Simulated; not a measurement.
Worked example: self-consistent single point of a (111) slab of ZrN (cut from a parent of space group no. 225; 24 atoms in the cell) in the unnamed code.

Method of the run: LDA (PW92), PAW files made with PBE (plane waves; the unnamed code).

The input file:

Unnamed-code input:
```yaml
crystal:
  lattice:
    - [6.424269, 0.000000, 0.000000]
    - [3.212135, 5.563581, 0.000000]
    - [0.000000, 0.000000, 12.622896]
  atoms:
    - { symbol: Zr, position: [0.916667, 0.916667, 0.237663] }
    - { symbol: Zr, position: [0.416667, 0.416667, 0.237663] }
    - { symbol: Zr, position: [0.916667, 0.416667, 0.237663] }
    - { symbol: Zr, position: [0.416667, 0.916667, 0.237663] }
    - { symbol: Zr, position: [0.583333, 0.583333, 0.447527] }
    - { symbol: Zr, position: [0.083333, 0.083333, 0.447527] }
    - { symbol: Zr, position: [0.583333, 0.083333, 0.447527] }
    - { symbol: Zr, position: [0.083333, 0.583333, 0.447527] }
    - { symbol: Zr, position: [0.250000, 0.250000, 0.657401] }
    - { symbol: Zr, position: [0.750000, 0.750000, 0.657401] }
    - { symbol: Zr, position: [0.250000, 0.750000, 0.657401] }
    - { symbol: Zr, position: [0.750000, 0.250000, 0.657401] }
    - { symbol: N, position: [0.750000, 0.750000, 0.342591] }
    - { symbol: N, position: [0.250000, 0.250000, 0.342591] }
    - { symbol: N, position: [0.750000, 0.250000, 0.342591] }
    - { symbol: N, position: [0.250000, 0.750000, 0.342591] }
    - { symbol: N, position: [0.416667, 0.416667, 0.552465] }
    - { symbol: N, position: [0.916667, 0.916667, 0.552465] }
    - { symbol: N, position: [0.416667, 0.916667, 0.552465] }
    - { symbol: N, position: [0.916667, 0.416667, 0.552465] }
    - { symbol: N, position: [0.083333, 0.083333, 0.762337] }
    - { symbol: N, position: [0.583333, 0.583333, 0.762337] }
    - { symbol: N, position: [0.083333, 0.583333, 0.762337] }
    - { symbol: N, position: [0.583333, 0.083333, 0.762337] }
basis:
  ecutwfc: 420.0
kpoints:
  mp_grid:
    grid: [3, 3, 1]
hamiltonian:
  xc: lda
  pseudopotentials:
    paw: { folder: ./paw }
    kind: paw
scf:
  occupations:
    method: fermi_dirac
    width: 0.1
output:
  forces: true
  eigenvalues: true
  stress: true
```

Output (repeated stretches shortened):

```
SCF iter   1: F=—  HF=-53473.120258 eV  |F-HF|=—  |Δ(HF+E_count)|=         —  Δρ=1.30e-1  dr2=2.22e2  ethr=3.10e-3  ⟨swp⟩=7.0  Hψ=1642  notcnv=0  defer=2
all-band conjugate gradients solve this SCF's bands
preconditioner: auto → LDOS
SCF iter   2: F=—  HF=-53488.312454 eV  |F-HF|=—  |Δ(HF+E_count)|=    1.52e1  Δρ=2.04e-1  dr2=7.66e2  ethr=3.10e-3  ⟨swp⟩=8.7  Hψ=1372  notcnv=0  defer=3  recentre
   [... lines left out ...]
SCF iter  11: F=—  HF=-53441.942091 eV  |F-HF|=—  |Δ(HF+E_count)|=   1.35e-5  Δρ=4.97e-5  dr2=2.08e-5  ethr=8.04e-8  ⟨swp⟩=2.0  Hψ=465  notcnv=0  defer=3
SCF iter  12: F=—  HF=-53441.941758 eV  |F-HF|=—  |Δ(HF+E_count)|=   3.33e-4  Δρ=2.86e-5  dr2=4.84e-6  ethr=1.02e-8  ⟨swp⟩=2.3  Hψ=539  notcnv=0  defer=3
SCF iter  13: F=—  HF=-53441.941757 eV  |F-HF|=—  |Δ(HF+E_count)|=   8.16e-7  Δρ=8.92e-6  dr2=4.84e-7  ethr=2.37e-9  ⟨swp⟩=2.0  Hψ=551  notcnv=0  defer=3
SCF iter  14: F=-53441.941757 eV  HF=-53441.941757 eV  |F-HF|=3.42e-9  |Δ(HF+E_count)|=   3.43e-8  Δρ=2.82e-6  dr2=4.44e-8  ethr=4.90e-11  ⟨swp⟩=16.0  Hψ=1976  notcnv=0
SCF 1 converged in 14 iterations: F = -53441.941757 eV  dr2 = 4.44e-8
Free energy (F): -53441.941757 eV
Internal energy: -53441.375103 eV  (E = F + TS)
E sigma→0 (E₀):  -53441.658430 eV
Entropy (-TS):   -0.566654 eV (-23.611 meV/atom)
Fermi energy:    8.520896 eV
--- Forces (eV/Å), atoms counted from 1 ---
  atom   1  Zr     0.00000000    -0.00000000     1.10557400
  atom   2  Zr     0.00000000    -0.00000000     1.10557400
  atom   3  Zr     0.00000000    -0.00000000     1.10557400
  atom   4  Zr     0.00000000    -0.00000000     1.10557400
  atom   5  Zr    -0.00000000     0.00000000    -1.08953860
  atom   6  Zr    -0.00000000     0.00000000    -1.08953860
  atom   7  Zr    -0.00000000     0.00000000    -1.08953860
  atom   8  Zr    -0.00000000     0.00000000    -1.08953860
   [... lines left out ...]
  atom  24  N     -0.00000000     0.00000000    -5.06369566
--- Stress (GPa, compression-positive) ---
       -5.715550       0.000000      -0.000000
        0.000000      -5.715550       0.000000
       -0.000000       0.000000     -11.944990
  P = ⅓ Tr σ = -7.7920 GPa (-77.920 kbar)
  The stress holds the Pulay correction. Without it, at fixed plane waves, as pw.x and ABINIT print it: P = -7.9894 GPa
```

The run converged in 14 iterations. For comparison: a first run was changed to give this one (vacuum of 6 angstrom (first run: 10 Å)), and from it to this one the free energy drops by 11.2 meV/atom and the largest force moves little (6.236 to 6.237 eV/Å).

The starting cell comes from a database of computed structures (which also holds hypothetical and non-ambient phases and stackings), without a prior relaxation at this level. The slab is cut from that crystal, and its faces are unrelaxed. Its lattice was rescaled in the plane by a random factor within 2.5 % of one. Spin polarisation is off, though cut faces can carry moments; the slab shows no gap. The two faces of this cut differ, and no dipole correction was used. Forces in this geometry exceed 1 eV/Å.
